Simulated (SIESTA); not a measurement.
Band structure of a (001) slab of Hf (cut from a parent of space group no. 194; 4 atoms in the cell).

```yaml
crystal:
  lattice:
    - [3.24250, 0.00000, 0.00000]
    - [-1.62125, 2.80809, 0.00000]
    - [0.00000, 0.00000, 19.56760]
  atoms:
    - { symbol: Hf, position: [0.33333, 0.66667, 0.30663] }
    - { symbol: Hf, position: [0.66667, 0.33333, 0.43554] }
    - { symbol: Hf, position: [0.33333, 0.66667, 0.56446] }
    - { symbol: Hf, position: [0.66667, 0.33333, 0.69337] }
```

Computed with SIESTA 5.4.2 with GGA PBE, numerical atomic orbitals TZP, PseudoDojo PBE standard norm-conserving potentials (rewritten from UPF to PSML).

Settings: XC.functional = GGA; XC.authors = PBE; potentials = PseudoDojo PBE standard; PAO.BasisSize = TZP; PAO.EnergyShift = 0.01 Ry; MeshCutoff = 400 Ry; kgrid.MonkhorstPack = 9 9 1; OccupationFunction = MP; OccupationMPOrder = 0; ElectronicTemperature = 0.05 eV; MaxSCFIterations = 150; SCF.Mixer.Method = Broyden; SCF.Mixer.Weight = 0.25; SCF.Mixer.History = 6.

The starting cell comes from a database of computed structures (which also holds hypothetical and non-ambient phases and stackings), without a prior relaxation at this level. The slab is cut from that crystal, and its faces are unrelaxed. Its lattice was rescaled in the plane by a random factor within 2.5 % of one. Spin-orbit coupling is off. Values carry the incompleteness of an atom-centred basis.

Levels in eV from the Fermi level, bands 20 to 25:
```json
[
 {"point": "Γ", "20": "-3.68", "21": "0.03", "22": "0.21", "23": "0.59", "24": "0.71", "25": "1.05"},
 {"point": "M", "20": "-2.52", "21": "-1.63", "22": "-1.17", "23": "-0.94", "24": "0.12", "25": "0.46"},
 {"point": "K", "20": "-1.42", "21": "-1.31", "22": "-1.03", "23": "-1.03", "24": "-0.05", "25": "-0.05"}
]
```

Bands cross the Fermi level along this path, so the cell is metallic at this level.

Higher empty bands are left out: an atom-centred basis made for the valence describes them poorly.
